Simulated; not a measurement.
Consider the following.

```yaml
crystal:
  lattice:
    - [0.00000, 2.87888, 2.87888]
    - [2.87888, 0.00000, 2.87888]
    - [2.87888, 2.87888, 0.00000]
  atoms:
    - { symbol: Sr, position: [0.00000, 0.00000, 0.00000] }
    - { symbol: F, position: [0.75000, 0.75000, 0.75000] }
    - { symbol: F, position: [0.25000, 0.25000, 0.25000] }
```

These are PBEsol with spin-orbit coupling, rigid bands (plane waves, PAW) values and carry that method's errors. Condition of this run: spin-orbit coupling switched on. Cell: cell and atoms relaxed with PBEsol.

Predict the hole conductivity mass (n e² τ/σ) at 300 K, by direction if it differs.

3.0 mₑ.

What conductivity effective mass do dilute electrons have at 300 K?

0.52 mₑ.

And the band gap?

6.90 eV at this level; semilocal functionals usually fall short of the measured gap.

Rigid bands, one relaxation time for all states, no polarons.
